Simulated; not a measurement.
Start from SnO2 (space group P4_2/nmc, No. 137; a = 3.593 Å, c = 5.532 Å; a hypothetical phase, not in the database extracts checked; a distorted fluorite type with four short Sn–O bonds per Sn).

Method: PBE, scalar-relativistic without spin-orbit coupling.

For the base:

The band gap comes out as 0.79 eV and the smallest direct gap comes out as 0.83 eV. The volume per atom comes out as 11.90 Å³.

Perturbation: cell and atoms relaxed at a pressure of 0.3 GPa.

Task: Predict the new band gap, smallest direct gap and volume per atom.

Result: The band gap increases by 0.01 eV, from 0.79 eV to 0.80 eV; the smallest direct gap rises by 0.013 eV (0.83 eV → 0.85 eV); the volume per atom falls by 0.026 Å³ (11.90 Å³ → 11.88 Å³).

Load acts through the strain it causes; cell and atoms are relaxed under it. Stability against distortions was not tested. No dispersion term is included.
